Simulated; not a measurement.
Related cells compared by their density of states at the Fermi level.

Cell A: RuTe (nearly cubic CsCl type, run as P4/mmm), 2 atoms in the cell; its slight tetragonal distortion may come from the uneven k-point mesh; this is a structure built by hand that this text hasn't matched to a measured one; spin state with PBE: run without spin, k-point mesh 12×12×8 on the run's own vectors.
```
CELL_PARAMETERS angstrom
      3.32450     0.00000     0.00000
      0.00000     3.32450     0.00000
      0.00000     0.00000     3.31125
ATOMIC_POSITIONS crystal
  Ru 0.00000 0.00000 0.00000
  Te 0.50000 0.50000 0.50000
```

Cell B: RuTe (Pmma), 4 atoms in the cell; this is a structure built by hand that this text hasn't matched to a measured one; spin state with PBE: run without spin, k-point mesh 10×8×8 on the run's own vectors.
```
CELL_PARAMETERS angstrom
      0.00000    -3.17865     0.00000
     -4.50766     0.00000     0.00000
      0.00000     0.00000    -5.94009
ATOMIC_POSITIONS crystal
  Ru 0.00000 0.75000 0.13824
  Ru 0.00000 0.25000 0.86176
  Te 0.50000 0.75000 0.76979
  Te 0.50000 0.25000 0.23021
```

Cell C: RuTe (Cmcm), 4 atoms in the cell; this is a structure built by hand that this text hasn't matched to a measured one; spin state with PBE: run without spin, k-point mesh 10×8×10 on the run's own vectors.
```
CELL_PARAMETERS angstrom
      3.41971     0.00000     0.00000
      0.00000     0.00000    -4.12518
     -1.70986     5.31072     0.00000
ATOMIC_POSITIONS crystal
  Te 0.35244 0.75000 0.70488
  Ru 0.09257 0.75000 0.18513
  Te 0.64756 0.25000 0.29512
  Ru 0.90743 0.25000 0.81487
```

Cell D: RuTe (rock salt, Fm-3m), 2 atoms in the cell; this is a structure built by hand that this text hasn't matched to a measured one; spin state with PBE: run without spin, k-point mesh 12×12×12 on the run's own vectors.
```xyz
2
Lattice="0.0000 2.7215 2.7215 2.7215 0.0000 2.7215 2.7215 2.7215 0.0000" Properties=species:S:1:pos:R:3 pbc="T T T"
Ru     0.0000     0.0000     0.0000
Te     2.7215     2.7215     2.7215
```

All numbers come from an electronic-structure code, plane waves with PAW, the program's default PAW set, cutoff 420 eV, 500 eV for r2SCAN. The structures are at rest with PBE; other levels are single points on them. Neutral cells; Fermi-Dirac smearing of at most 0.05 eV in the solids, energies taken to zero width. The lattices are those relaxed with PBE, so at other levels the solids can be strained, which adds to the spread. Spin-orbit coupling is left out. The d electrons get no Hubbard U. A dispersion term ran beside these levels; it doesn't touch the electrons. Both spins, broadened by a Gaussian of 0.2 eV on the run's mesh.

Task: Give the density of states at the Fermi level (states/eV per atom) at the level PBE, cell by cell.

Result: 
```json
[
 {"cell": "A", "PBE": "1.5"},
 {"cell": "B", "PBE": "0.80"},
 {"cell": "C", "PBE": "0.88"},
 {"cell": "D", "PBE": "1.5"}
]
```

With PBE the value is lowest for B and highest for A and D.

Task: And at the other levels?

Result: 
```csv
system,r2SCAN
A,1.5
B,0.75
C,0.83
D,1.2
```

With r2SCAN the value is lowest for B and highest for A. These values depend on the broadening: with PBE, a Gaussian of 0.1 eV instead of 0.2 eV brings D down from 1.5 to 1.2, as much as the change to r2SCAN does here. So D's difference between the two levels, and its place relative to A, may not hold at another width.
